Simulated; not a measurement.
Consider MoS2 in the 3R-MoS2 type structure (space group R3m, No. 160; layered, stacked along the Cartesian z axis).

```
MoS2
1.0
    1.57661     0.91026     5.99789
   -1.57661     0.91026     5.99789
    0.00000    -1.82051     5.99789
Mo S
1 2
Direct
  0.00002   0.00002   0.00002
  0.75353   0.75353   0.75353
  0.57975   0.57975   0.57975
```

Cartesian axes are those of the cell as printed.

All numbers come from Kohn–Sham DFT with the PBE-D3(BJ) functional, run with PAW and 420 eV plane waves, scalar-relativistic without spin-orbit coupling, earlier PAW set.

For the base:

| Quantity | Value |
|---|---|
| Band gap | 0.77 eV |

The change: the cell is stretched by 5.69 % along y with no lateral relaxation, atoms relaxed at fixed cell.

Q: Predict the new band gap and energy relative to the base.

A: The band gap drops by 0.26 eV, from 0.77 eV to 0.51 eV; the energy rises by 36 meV/atom.

The cells carry an imposed strain or load. No phonon test of stability was made.
